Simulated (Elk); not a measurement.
Elk run on Hf₂HC (R-3m, 4 atoms in the cell): self-consistent single point.

Level of theory: LDA (PW92), all-electron FP-LAPW, Elk's shipped species files, APW+lo basis with extra local orbitals (Elk).

```
Hf2HC
1.0
    1.67971     0.96978     5.28561
   -1.67971     0.96978     5.28561
    0.00000    -1.93956     5.28561
Hf H C
2 1 1
Cartesian
  0.00000   0.00000  11.97899
  0.00000   0.00000   3.87783
  0.00000   0.00000   0.00000
  0.00000   0.00000   7.92841
```

Reference input (self-consistent single point, DFT, PBEsol, all-electron FP-LAPW, Elk's shipped species files, APW+lo basis with extra local orbitals): xctype = 22; rgkmax = 7.5; stype = 0; swidth = 0.00999582 Ha; ngridk = 11 11 11; gmaxvr = 16 1/bohr; nxlo = 2; lorbcnd = true; rmtscf = 0.88; lmaxi = 2; maxscl = 100. This run's input differs from it in these lines:

```diff
@@ -2,5 +2,2 @@
   0
-
-xctype
-  22
```

Output, abridged:

```
│ Self-consistent loop started │
│ Loop number : 1 │
 total energy                :     -30204.9887591
│ Loop number : 2 │
 total energy                :     -30205.8104778
RMS change in Kohn-Sham potential (target) :   0.2584558433     (  0.1000000000E-05)
Absolute change in total energy (target)   :   0.8217187343     (  0.1000000000E-03)
│ Loop number : 3 │
 total energy                :     -30209.7087284
RMS change in Kohn-Sham potential (target) :   0.2067264532     (  0.1000000000E-05)
Absolute change in total energy (target)   :    4.103680265     (  0.1000000000E-03)
│ Loop number : 4 │
   [... lines left out ...]
Absolute change in total energy (target)   :   0.1934633652E-02 (  0.1000000000E-03)
│ Loop number : 14 │
 total energy                :     -30216.1261917
RMS change in Kohn-Sham potential (target) :   0.7482940630E-06 (  0.1000000000E-05)
Absolute change in total energy (target)   :   0.4244980555E-03 (  0.1000000000E-03)
│ Loop number : 15 │
 total energy                :     -30216.1260516
RMS change in Kohn-Sham potential (target) :   0.2394996011E-06 (  0.1000000000E-05)
Absolute change in total energy (target)   :   0.3400621426E-04 (  0.1000000000E-03)
Convergence targets achieved

│ Loop number : 16 │

Energies :
 Fermi                       :     0.393815904973
 total energy                :     -30216.1260661

Density of states at Fermi energy :    56.04623819
 (states/Hartree/unit cell)

Estimated indirect band gap :   0.3722359520E-03
 from k-point    112 to k-point     54
Estimated direct band gap   :   0.1101522078E-01
 at k-point     69

Charges :
 core                        :    94.00000000
 valence                     :    57.00000000
 interstitial                :    6.473688610
 muffin-tins (core leakage)
  species :    1 (Hf)
   atom    1                 :    69.65863244     (  0.4485874875E-05)
   atom    2                 :    69.65863244     (  0.4485874875E-05)
  species :    2 (H)
   atom    1                 :   0.5833166631     (   0.000000000    )
  species :    3 (C)
   atom    1                 :    4.625729855     (  0.2604878474E-04)
 total in muffin-tins        :    144.5263114
 total calculated charge     :    150.9920509
 total charge                :    151.0000000
 error                       :   0.7949105347E-02

│ Self-consistent loop stopped │
```

The run converged in 16 iterations. The count includes the last loop, which Elk runs after its targets are met. 

The starting cell comes from a database of computed structures (which also holds hypothetical and non-ambient phases and stackings), without a prior relaxation at this level. Its lattice was rescaled by a random factor within 2.5 % of one. Spin-orbit coupling is off. Values depend on the basis (sphere radii, cutoffs, local orbitals), which need not be converged. The log's line on a gap gives a spacing of levels on this mesh, which the program prints for metals too.

Cost on one core of a shared machine: roughly 4 min.
